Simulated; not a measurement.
# ZnCu2SnS4: element substitutions

Base system: ZnCu$_{2}$SnS$_{4}$ (space group I-4, No. 82).

```cif
data_Cu4S8Sn2Zn2
_chemical_formula_sum 'Cu4 Zn2 Sn2 S8'
_space_group_name_H-M_alt 'I-4'
_space_group_IT_number 82
_space_group_name_Hall 'I -4'
_cell_length_a 5.46833
_cell_length_b 5.46833
_cell_length_c 10.93485
_cell_angle_alpha 90.000
_cell_angle_beta 90.000
_cell_angle_gamma 90.000
loop_
_atom_site_label
_atom_site_type_symbol
_atom_site_symmetry_multiplicity
_atom_site_Wyckoff_symbol
_atom_site_fract_x
_atom_site_fract_y
_atom_site_fract_z
_atom_site_occupancy
Cu1 Cu 2 a 0.00000 0.00000 0.00000 1
Cu2 Cu 2 c 0.00000 0.50000 0.25000 1
Zn1 Zn 2 d 0.50000 0.00000 0.25000 1
Sn1 Sn 2 b 0.00000 0.00000 0.50000 1
S1 S 8 g 0.25834 0.26628 0.37060 1
```
(The calculation used a cell of 8 atoms; values per cell refer to that cell.)

Each row replaces one element on all its sites; cell and atoms are relaxed.

Computed with PBE, no SOC.

Task: Only one of these has a band gap. Which?
A. S → Cl
B. Sn → Pd
C. Zn → Re

Result: A, S → Cl. Computed: Zn → Re: zero; Sn → Pd: zero; S → Cl: 0.76 eV

Whether these cells are dynamically stable was not tested. As relaxed here, Cu2ReSnS4, ZnCu2PdS4 and ZnCu2SnCl4 are hypothetical phases, not in the database extracts checked. No Hubbard U is applied. All final runs are without spin polarisation. An odd electron count without spin: Cu2ReSnS4. ZnCu2SnCl4 changed shape or symmetry markedly on relaxing and may have left the parent's structure type. Cu2ReSnS4 and ZnCu2PdS4 have a high density of states at the Fermi level and may be magnetic at this level. Gaps under 0.05 eV, about the width of the smearing, are given as zero. The zero or small gap of ZnCu2SnS4 can change with the level of theory.
